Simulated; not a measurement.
Surface energy of the (110) surface of zinc-blende InN (a metastable polymorph) in its 1x1 cell (cut with top plane In + N, bottom plane In + N), outermost plane spacing 1.79 Å in the ideal cut, worked from total energies, which count from the potentials' own zero.

All values below come from r2SCAN, at the PBE geometry (plane waves to 500 eV, PAW).

Slab: 14 atoms, In7N7, 10.7 Å thick at the start; k 7x5x1, smearing 0.025 eV, dipole-corrected; single point; on the structure that PBE left under its start's symmetry; no spin, no spin-orbit, no U.

```tsv
quantity	value
slab, In7N7	-41974.1730 eV
bulk cell, InN, on the slab's in-plane mesh	-5996.7910 eV
area of one face	18.025 Å²
```

What surface energy follows, as the mean over the slab's two faces?

the slab holds N = 7 bulk cells, so E(slab) − N·E(bulk) = 3.364 eV. Divided by 2A = 36.05 Å² this is 93.3 meV/Å², and with 1 eV/Å² = 16.02 J/m², γ = 1.50 J/m².
